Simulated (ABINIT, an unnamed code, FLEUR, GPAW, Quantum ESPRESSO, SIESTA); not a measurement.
ZrS2 (P-3m1, 3 atoms in the cell) computed with different codes at matched settings

Self-consistent single point.

```
CELL_PARAMETERS angstrom
      3.76484     0.00000     0.00000
     -1.88242     3.26045     0.00000
      0.00000     0.00000     6.16130
ATOMIC_POSITIONS crystal
  Zr 0.00000 0.00000 0.00000
  S  0.66667 0.33333 0.76209
  S  0.33333 0.66667 0.23791
```

Shared settings, as the unnamed code writes them: kpoints.mp_grid.grid = 2 2 1; scf.occupations.method = fixed. Potentials and cutoffs stand in the table.

| code | model | pressure (GPa) | largest force (eV/Å) | cutoff |
|---|---|---|---|---|
| GPAW | PBE, GPAW PAW datasets PBE (gpaw-data 1.0.1) | -3.13 | 0.944 | 550 eV |
| SIESTA | GGA PBE, numerical atomic orbitals DZP, PseudoDojo PBE standard norm-conserving potentials (rewritten from UPF to PSML) | -2.16 | 0.667 | grid 300 Ry |
| FLEUR | PBE, all-electron FLAPW (FLEUR), scalar-relativistic valence | – | 0.913 | Kmax 4.5 1/bohr |
| unnamed code | PBE, PAW files | -2.80 | 0.918 | default |
| Quantum ESPRESSO | PBE, SSSP 1.1.2 efficiency (PBE) pseudopotentials | -2.88 | 0.927 | 40 Ry |
| ABINIT | PBE, PAW (JTH v2.0 PBE PAW) | -2.94 | 0.936 | 42 Ry |

A dash marks a value that a program does not give, or that is left out as unsure.

The spread over the programs that give each value: pressure within 0.97 GPa; largest force within 0.277 eV/Å.

SIESTA uses small atom-centred bases, whose incompleteness enters pressures, forces and empty levels differently from a plane-wave cutoff. FLEUR treats all electrons, but the usual bases taken here (sphere radii, linearisation, local orbitals, empty states) were not tested for convergence, so the values are no reference for the others. The unnamed code's pressure is given at a fixed set of plane waves, as the other plane-wave codes print theirs. In the gap, SIESTA (by 0.269) lies more than 0.12 eV from the median of the plane-wave programs. In the force vectors, SIESTA (by 0.264) lies more than 0.08 eV/Å from the median of the plane-wave programs.

On the base mesh (8 8 5) the same programs gave: the unnamed code pressure -4.21 GPa, gap on the mesh 1.077 eV; Quantum ESPRESSO pressure -4.27 GPa, gap on the mesh 1.079 eV; ABINIT pressure -4.35 GPa; GPAW pressure -4.53 GPa; SIESTA pressure -4.12 GPa, gap on the mesh 0.891 eV.

The values differ from the base mesh's, so the mesh still matters here: the table compares the programs at equal settings.

The starting cell comes from a database of computed structures (which also holds hypothetical and non-ambient phases and stackings), without a prior relaxation at this level. Its lattice was rescaled by a random factor within 2.5 % of one.

Left out of this page: CP2K (on another mesh); Elk (not drawn, or without a comparable value).

Keys are those of the unnamed code.
